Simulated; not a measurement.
(Si)7/(CuCl)7 zinc blende (110) superlattice on Si, space group Pmm2.

The geometry comes from a PBE relaxation. In it the CuCl layers are far from ideal zinc blende: no Cu atom has four close neighbours, only two or three.

```yaml
crystal:
  lattice:
    - [3.86904, 0.00000, 0.00000]
    - [0.00000, 5.46735, 0.00000]
    - [0.00000, 0.00000, 28.85868]
  atoms:
    - { symbol: Si, position: [0.00000, 0.98697, 0.01973] }
    - { symbol: Si, position: [0.50000, 0.22879, 0.01342] }
    - { symbol: Si, position: [0.50000, 0.46048, 0.08213] }
    - { symbol: Si, position: [0.00000, 0.70683, 0.08183] }
    - { symbol: Si, position: [0.00000, 0.96240, 0.14853] }
    - { symbol: Si, position: [0.50000, 0.21141, 0.14882] }
    - { symbol: Si, position: [0.50000, 0.46121, 0.21563] }
    - { symbol: Si, position: [0.00000, 0.71090, 0.21563] }
    - { symbol: Si, position: [0.00000, 0.96240, 0.28272] }
    - { symbol: Si, position: [0.50000, 0.21141, 0.28243] }
    - { symbol: Si, position: [0.50000, 0.46048, 0.34912] }
    - { symbol: Si, position: [0.00000, 0.70683, 0.34942] }
    - { symbol: Si, position: [0.00000, 0.98697, 0.41152] }
    - { symbol: Si, position: [0.50000, 0.22879, 0.41784] }
    - { symbol: Cu, position: [0.50000, 0.38688, 0.48889] }
    - { symbol: Cl, position: [0.00000, 0.79769, 0.48122] }
    - { symbol: Cu, position: [0.00000, 0.14954, 0.52807] }
    - { symbol: Cl, position: [0.50000, 0.29546, 0.56451] }
    - { symbol: Cu, position: [0.50000, 0.61390, 0.67124] }
    - { symbol: Cl, position: [0.00000, 0.78947, 0.64082] }
    - { symbol: Cu, position: [0.00000, 0.87834, 0.71563] }
    - { symbol: Cl, position: [0.50000, 0.26989, 0.71563] }
    - { symbol: Cu, position: [0.50000, 0.61390, 0.76001] }
    - { symbol: Cl, position: [0.00000, 0.78947, 0.79043] }
    - { symbol: Cu, position: [0.00000, 0.14954, 0.90319] }
    - { symbol: Cl, position: [0.50000, 0.29546, 0.86675] }
    - { symbol: Cu, position: [0.50000, 0.38688, 0.94236] }
    - { symbol: Cl, position: [0.00000, 0.79769, 0.95003] }
```

Calculation: HSE06 (plane waves to 420 eV, PAW). No spin–orbit coupling. Its k-point mesh 4×3×1, Fermi–Dirac width 0.01 eV. HSE06 ran on meshes of its own (4×3×1); its edges and gaps are taken over the mesh and over extra points off it, mostly where PBE has its edges.

Task: List the levels next to the gap at (0.000, 0.000, 0.500) of this cell's own (folded) zone, from the top of the valence band (the table ends after a fixed count of bands, which can cut a degenerate set).

Result: 
| band | E − E_v (eV) |
|---|---|
| v4 | -0.493 |
| v3 | -0.208 |
| v2 | -0.111 |
| v1 | 0.000 |
| c1 | 1.515 |
| c2 | 1.860 |
| c3 | 1.932 |
| c4 | 2.262 |
